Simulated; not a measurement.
Start from GaN in the zinc blende structure (space group F-43m, No. 216; a = 4.4981 Å). Axes: x, y, z lie along the cube axes.

Level of theory: Kohn–Sham DFT with the PBEsol functional, run with PAW and 420 eV plane waves, without spin-orbit coupling.

Before the change:

The electron mass is 0.15 mₑ (at Γ) and the valence-band top at Γ is 0.00, 0.00, 0.00 eV.

Perturbation: compressive biaxial strain of 3.00 % in the plane normal to [001], as in epitaxy on a mismatched substrate; the out-of-plane cell vector and the atoms relax.

How does this affect the electron mass?

The electron mass changes from 0.15 mₑ (at Γ) to 0.18 mₑ out of plane, 0.16 mₑ in plane (at Γ).

What does the calculation give for the valence-band top at Γ after the change?

The valence-band top at Γ (three highest levels, from the VBM) goes from 0.00, 0.00, 0.00 eV to 0.00, 0.00, -0.33 eV.

How does this affect the energy relative to the base?

The energy grows by 18 meV/atom.

How does this affect the in-plane stress?

The mean in-plane stress (compression positive) comes out as +8.6 GPa.

The levels and masses belong to the bands next to the band gap. Masses are band curvatures over ±0.01 Å⁻¹ around the edge. No phonon test of stability was made. This is not the structure that GaN has at room temperature and ambient pressure.
